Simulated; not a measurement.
# Variants of one calculation on KYO2 (R-3m, 4 atoms in the cell)

```
KYO2
1.0
    1.73430     1.00130     6.21578
   -1.73430     1.00130     6.21578
    0.00000    -2.00260     6.21578
K Y O
1 1 2
Direct
  0.00000   0.00000   0.00000
  0.50000   0.50000   0.50000
  0.22873   0.22873   0.22873
  0.77127   0.77127   0.77127
```

Base run A: HSE06, default PAW files made with PBE, self-consistent single point.

Its settings: basis.ecutwfc = 420 eV; kpoints.mp_grid.grid = 5 5 5; kpoints.mp_grid.shift = 0.5 0.5 0.5; hamiltonian.xc = hse06; hamiltonian.pseudopotentials = {kind: paw} (the program's default PAW files); scf.occupations.method = fermi_dirac; scf.occupations.width = 0.01 eV.

The starting cell comes from a database of computed structures (which also holds hypothetical and non-ambient phases and stackings), without a prior relaxation at this level. Its lattice was rescaled by a random factor within 2.5 % of one. The program's pressure includes its estimate of the finite-basis (Pulay) stress. Another mesh or the band path of this cell gives a smaller gap, so this value is not converged in the mesh.

ΔF is the free energy per atom less that of run A. A dash stands where there is no value to compare (another energy zero or no entropy term, no result, no spin, no clean gap, or a mesh too coarse for one). Total energies depend on the potentials, the functional and any Hubbard or dispersion term, so they are compared only between runs that share all of them.

| run | change | ΔF (meV/atom) | pressure (GPa) | largest force (eV/Å) | gap on the mesh (eV) | k-points |
|---|---|---|---|---|---|---|
| A | base | 0.00 | -1.43 | 0.179 | 5.773 | 19 |
| B | hamiltonian.xc: hse06 → pbesol [PBEsol] | – | -2.87 | 0.162 | 4.117 | 19 |
| C | hamiltonian.xc: hse06 → pbe0 [PBE0] | – | -1.46 | 0.175 | 6.523 | 19 |
| D | kpoints.mp_grid.grid: 5 5 5 → 3 3 3 | 5.5 | -1.36 | 0.174 | 5.982 | 6 |
| E | kpoints.mp_grid.grid: 5 5 5 → 4 4 4 | 0.86 | -1.42 | 0.178 | 5.712 | 10 |
| F | kpoints.mp_grid.grid: 5 5 5 → 6 6 6; kpoints.mp_grid.shift: 0.5 0.5 0.5 → default | -0.17 | -1.43 | 0.179 | 5.610 | 32 |
| G | scf.convergence.dr2_threshold: default (1e-07 eV) → 0.0001 eV | 0.00 | -1.43 | 0.179 | 5.773 | 19 |
| H | scf.mixing.algorithm: default (the program chose MSR1) → broyden; scf.mixing.beta: default → 0.02 | 0.00 | -1.43 | 0.179 | 5.773 | 19 |
| I | scf.mixing.preconditioner: default (the program chose none) → ldos | 0.00 | -1.43 | 0.179 | 5.773 | 19 |
| J | scf.exx.singularity: default → regularized | – | -1.43 | 0.179 | 5.773 | 19 |

Run H against A: The free energy stays essentially unchanged (within 1 meV/atom), the pressure stays at -1.43 GPa, the largest force stays at 0.179 eV/Å and the gap on the mesh stays at 5.773 eV.

Run E against A: The free energy stays essentially unchanged (within 1 meV/atom), the pressure hardly changes (-1.43 to -1.42 GPa), the largest force hardly changes (0.179 to 0.178 eV/Å) and the gap on the mesh goes from 5.773 to 5.712 eV.

Left out of this page: 1 run of the series stopped by limits of time or memory.

Keys are those of the program.
